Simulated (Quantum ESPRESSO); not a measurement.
## Quantum ESPRESSO run on a (001) slab of SrTe (cut from a parent of space group no. 225; 4 atoms in the cell): self-consistent single point

Level of theory: PBE, GBRV 1.5 ultrasoft (PBE) pseudopotentials (plane waves; Quantum ESPRESSO).

Input as run:

```fortran
&CONTROL
 calculation = 'scf'
 outdir = './tmp/'
 pseudo_dir = './'
 verbosity = 'high'
 tprnfor = .true.
 tstress = .true.
/
&SYSTEM
 ibrav = 6
 A = 4.7234590000
 C = 17.3399890000
 nat = 4
 ntyp = 2
 ecutwfc = 40
 ecutrho = 200
 occupations = 'smearing'
 smearing = 'fd'
 degauss = 0.0036749
/
&ELECTRONS
 conv_thr = 1.0d-9
 mixing_beta = 0.2
 mixing_mode = 'local-TF'
/
ATOMIC_SPECIES
Sr    87.6200  sr_pbe_v1.uspp.F.UPF
Te   127.6000  te_pbe_v1.uspp.F.UPF
ATOMIC_POSITIONS {crystal}
Sr    0.0000000000    0.0000000000    0.5963090000
Sr   -0.5000000000    0.5000000000    0.4036910000
Te   -0.5000000000    0.5000000000    0.5963090000
Te    0.0000000000    0.0000000000    0.4036910000
K_POINTS {automatic}
3 3 1  0 0 0
```

The program printed (abridged):

```
     G-vector sticks info
     --------------------
     sticks:   dense  smooth     PW     G-vecs:    dense   smooth      PW
     Sum        1265    1005    285               124627    89135   13033

     bravais-lattice index     =            6
     lattice parameter (alat)  =       8.9260  a.u.
     unit-cell volume          =    2610.7526 (a.u.)^3
     number of atoms/cell      =            4
     number of atomic types    =            2
     number of electrons       =        32.00
     number of Kohn-Sham states=           20
     kinetic-energy cutoff     =      40.0000  Ry
     charge density cutoff     =     200.0000  Ry
     scf convergence threshold =      1.0E-09
     mixing beta               =       0.2000
     number of iterations used =            8  local-TF  mixing
     Exchange-correlation= SLA  PW   PBE  PBE
                           (   1   4   3   4   0   0   0)

     crystal axes: (cart. coord. in units of alat)
               a(1) = (   1.000000   0.000000   0.000000 )
               a(2) = (   0.000000   1.000000   0.000000 )
               a(3) = (   0.000000   0.000000   3.671036 )

     reciprocal axes: (cart. coord. in units 2 pi/alat)
               b(1) = (  1.000000  0.000000  0.000000 )
               b(2) = (  0.000000  1.000000  0.000000 )
               b(3) = (  0.000000  0.000000  0.272403 )

     ./sr_pbe_v1.uspp.F.UPF
     Pseudo is Ultrasoft + core correction, Zval = 10.0
     Using radial grid of  883 points,  6 beta functions with:
     Q(r) pseudized with  6 coefficients,  rinner =    1.400   1.400   1.400
                                                       1.400   1.400

     ./te_pbe_v1.uspp.F.UPF
     Pseudo is Ultrasoft + core correction, Zval =  6.0
     Using radial grid of  891 points,  5 beta functions with:
     Q(r) pseudized with  6 coefficients,  rinner =    1.800   1.800   1.800
                                                       1.800   1.800

   [... lines left out ...]
         3        Te     tau(   3) = (  -0.5000000   0.5000000   2.1890719  )
         4        Te     tau(   4) = (   0.0000000   0.0000000   1.4819643  )

   Crystallographic axes

     site n.     atom                  positions (cryst. coord.)
         1        Sr     tau(   1) = (  0.0000000  0.0000000  0.5963090  )
         2        Sr     tau(   2) = ( -0.5000000  0.5000000  0.4036910  )
         3        Te     tau(   3) = ( -0.5000000  0.5000000  0.5963090  )
         4        Te     tau(   4) = (  0.0000000  0.0000000  0.4036910  )

     number of k points=     3  Fermi-Dirac smearing, width (Ry)=  0.0037
                       cart. coord. in units 2pi/alat
        k(    1) = (   0.0000000   0.0000000   0.0000000), wk =   0.2222222
        k(    2) = (   0.0000000   0.3333333   0.0000000), wk =   0.8888889
        k(    3) = (   0.3333333   0.3333333   0.0000000), wk =   0.8888889

     Dense  grid:   124627 G-vectors     FFT dimensions: (  48,  48, 150)

     Smooth grid:    89135 G-vectors     FFT dimensions: (  36,  36, 135)

     Initial potential from superposition of free atoms

     starting charge      31.9323, renormalised to      32.0000

     negative rho (up, down):  1.316E-01 0.000E+00
     Self-consistent Calculation

     iteration #  1     ecut=    40.00 Ry     beta= 0.20
     Davidson diagonalization with overlap

---- Real-time Memory Report at c_bands before calling an iterative solver
           443 MiB given to the printing process from OS
            95 MiB allocation reported by mallinfo(arena+hblkhd)
------------------
     ethr =  1.00E-02,  avg # of iterations =  2.3

     Threshold (ethr) on eigenvalues was too large:
     Diagonalizing with lowered threshold

     Davidson diagonalization with overlap

---- Real-time Memory Report at c_bands before calling an iterative solver
           472 MiB given to the printing process from OS
           122 MiB allocation reported by mallinfo(arena+hblkhd)
------------------
     ethr =  9.94E-04,  avg # of iterations =  1.0

     negative rho (up, down):  1.313E-01 0.000E+00

     total energy              =    -193.82263560 Ry
     estimated scf accuracy    <       0.32043031 Ry

     iteration #  2     ecut=    40.00 Ry     beta= 0.20
     Davidson diagonalization with overlap

   [... lines left out ...]
     estimated scf accuracy    <       0.02729453 Ry

   [... 15 blocks of this kind left out ...]

     iteration # 19     ecut=    40.00 Ry     beta= 0.20
     Davidson diagonalization with overlap

---- Real-time Memory Report at c_bands before calling an iterative solver
           510 MiB given to the printing process from OS
           163 MiB allocation reported by mallinfo(arena+hblkhd)
------------------
     ethr =  9.06E-12,  avg # of iterations =  1.3

     negative rho (up, down):  1.359E-01 0.000E+00

     total energy              =    -193.73938870 Ry
     estimated scf accuracy    <          3.4E-09 Ry

     iteration # 20     ecut=    40.00 Ry     beta= 0.20
     Davidson diagonalization with overlap

---- Real-time Memory Report at c_bands before calling an iterative solver
           510 MiB given to the printing process from OS
           163 MiB allocation reported by mallinfo(arena+hblkhd)
------------------
     ethr =  9.06E-12,  avg # of iterations =  2.0

     negative rho (up, down):  1.359E-01 0.000E+00
     End of self-consistent calculation

          k = 0.0000 0.0000 0.0000 ( 11137 PWs)   bands (ev):

   -35.3951 -35.3926 -17.4869 -17.4480 -17.3587 -17.3587 -17.3430 -17.3430
    -9.9821  -9.7487  -1.8731  -1.1240  -0.8318  -0.8318  -0.4528  -0.4528
     1.5908   1.9062   2.3196   2.9448

     occupation numbers
     1.0000   1.0000   1.0000   1.0000   1.0000   1.0000   1.0000   1.0000
     1.0000   1.0000   1.0000   1.0000   1.0000   1.0000   1.0000   1.0000
     0.0000   0.0000   0.0000   0.0000

          k = 0.0000 0.3333 0.0000 ( 11124 PWs)   bands (ev):

   -35.3935 -35.3922 -17.4797 -17.4624 -17.3943 -17.3889 -17.3480 -17.3401
    -9.6974  -9.5708  -2.4424  -2.3309  -1.4478  -1.2317  -1.0956  -1.0363
     2.6949   2.7364   3.3309   3.5207

     occupation numbers
     1.0000   1.0000   1.0000   1.0000   1.0000   1.0000   1.0000   1.0000
     1.0000   1.0000   1.0000   1.0000   1.0000   1.0000   1.0000   1.0000
     0.0000   0.0000   0.0000   0.0000

          k = 0.3333 0.3333 0.0000 ( 11191 PWs)   bands (ev):

   -35.3922 -35.3916 -17.4698 -17.4599 -17.3911 -17.3899 -17.3765 -17.3699
    -9.6453  -9.5835  -2.2661  -1.9506  -1.8373  -1.2574  -1.2485  -0.9338
     2.3488   2.6595   3.5725   3.6725

     occupation numbers
     1.0000   1.0000   1.0000   1.0000   1.0000   1.0000   1.0000   1.0000
     1.0000   1.0000   1.0000   1.0000   1.0000   1.0000   1.0000   1.0000
     0.0000   0.0000   0.0000   0.0000

     the Fermi energy is     0.5922 ev

!    total energy              =    -193.73938869 Ry
     estimated scf accuracy    <          5.7E-10 Ry
     smearing contrib. (-TS)   =      -0.00000000 Ry
     internal energy E=F+TS    =    -193.73938869 Ry

     The total energy is F=E-TS. E is the sum of the following terms:
     one-electron contribution =    -407.94928573 Ry
     hartree contribution      =     206.53753951 Ry
     xc contribution           =     -65.45075117 Ry
     ewald contribution        =      73.12310869 Ry

     convergence has been achieved in  20 iterations

     negative rho (up, down):  1.359E-01 0.000E+00

     Forces acting on atoms (cartesian axes, Ry/au):

     atom    1 type  1   force =     0.00000000    0.00000000   -0.01273407
     atom    2 type  1   force =     0.00000000    0.00000000    0.01273407
     atom    3 type  2   force =     0.00000000    0.00000000    0.00719455
     atom    4 type  2   force =     0.00000000    0.00000000   -0.00719455

     Total force =     0.020684     Total SCF correction =     0.000008

     negative rho (up, down):  1.359E-01 0.000E+00
          total   stress  (Ry/bohr**3)                   (kbar)     P=       -3.66
  -0.00003050   0.00000000   0.00000000           -4.49        0.00        0.00
   0.00000000  -0.00003050   0.00000000            0.00       -4.49        0.00
   0.00000000   0.00000000  -0.00001372            0.00        0.00       -2.02

   JOB DONE.
```

The run converged in 20 iterations.

The starting cell has typed, rounded lattice constants, without a prior relaxation at this level. The slab is cut from that crystal, and its faces are unrelaxed. Its lattice was rescaled by up to half a per cent. Spin polarisation is off, though cut faces can carry moments; a gap of a slab can lie between surface states.

Cost on one core of a shared machine: roughly 60 s.
